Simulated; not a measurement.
Base system: MgO in the rock salt structure (space group Fm-3m, No. 225; a = 4.254 Å). Axes: x, y, z lie along the cube axes.

One thing is altered: compressive biaxial strain of 3.00 % in the plane normal to [001], as in epitaxy on a mismatched substrate; the out-of-plane cell vector and the atoms relax.

Level of theory: plane-wave PAW DFT at the PBE level (unnamed code 420 eV), spin-orbit coupling left out.

Question: Give the band edges at the high-symmetry points of the new zone, measured from its valence-band maximum.

Answer: 
```csv
point,valence edge (eV),conduction edge (eV)
Γ,0.00,4.76
X,-1.32,8.95
P,-1.67,11.62
N,-0.67,7.90
M,-1.26,9.47
S,-1.05,10.50
S₀,-1.05,10.50
R,-1.95,11.09
G,-1.95,11.09
```

The gap is 4.76 eV, direct at Γ.

Gaps are read on the SCF mesh and a high-symmetry path. Stability against distortions was not tested. k-point labels follow each cell's own Brillouin zone.
